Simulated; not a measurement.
# CaF2 with two functionals, electrons 1.5×10^21 cm⁻³

Take CaF$_{2}$ in the fluorite structure (space group Fm-3m, No. 225; a = 5.511 Å) as the base.

(Cell as relaxed with PBE.)

Levels (PAW): PBE (420 eV, no SOC); PBEsol (420 eV, no SOC).

Each level relaxes its own structure.

```tsv
base	PBE	PBEsol
volume per atom	13.95 Å³	13.27 Å³
lattice parameter a	5.511 Å	5.421 Å
band gap	7.14 eV	7.25 eV
```

The change: electrons 1.5×10^21 cm⁻³, on a uniform background at fixed cell.

```tsv
quantity	PBE	PBEsol
shift of the gap caused by the change	-0.11 eV	?
Fermi level relative to the doped band's edge (positive inside the band; to 0.05 eV)	+0.80 eV	?
valley order (the lowest conduction-band minima on the path, energy above the VBM, named in the base's zone)	Γ 7.03 eV; X along ⟨100⟩ 7.98 eV	?
```

Q: Given the PBE results, estimate those of PBEsol.

A: 
- shift of the gap caused by the change, PBEsol: -0.12 eV
- Fermi level relative to the doped band's edge (positive inside the band; to 0.05 eV), PBEsol: +0.75 eV
- valley order (the lowest conduction-band minima on the path, energy above the VBM, named in the base's zone), PBEsol: Γ 7.13 eV; X along ⟨100⟩ 8.01 eV

PBE's Fermi level from band edge lies 0.05 eV above PBEsol's; both order the valleys alike. Neither level is exact; PBEsol is the comparison here, not a measurement.

Charged cell with a jellium background: band edges are those of the host's band count, energies are not comparable with the neutral cell, and many-body gap narrowing is missing. No phonon test of stability was made.
